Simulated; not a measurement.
**Pd vacancy + F interstitial (fcc Pd host)**

Calculation: PBE, PAW (plane waves to 420 eV). Set-up: 32-site cell; 6×6×6 shifted k-points; start: the Pd site; off centre in the vacancy; not converged in cell size; the relaxation kept the symmetry of the starting site; relaxed from one start, so a lower configuration may exist.

Neighbours after relaxation, in Å: of the emptied site: F 0.01; of the F atom: Pd 2.77, Pd 2.77, Pd 2.77, Pd 2.77, Pd 2.78, Pd 2.78, Pd 2.78, Pd 2.78 (the shell may go on).

Formation energies E_f are those of the neutral cell. Chemical conditions: host crystal and elements as references (Δμ(Pd) = 0.00 eV, Δμ(F) = 0.00 eV; F taken from its element, since no compound that bounds it was computed at this level; only phases computed here count, gases as isolated molecules at 0 K). Reference phases: F: F2 molecule in a box, Pd: fcc Pd.

The name describes the start; the neighbours show where the atoms ended.

```csv
charge,moment (μB),point group,largest move off a lattice site (Å),"E_f, host crystal and elements as references (eV)"
0,not spin-polarised,Oh,0.01,0.21
```

Point groups are those of the whole cell at tolerances of 0.03 and 0.1 Å ("near" where only the looser one holds); none is given for unsettled states.
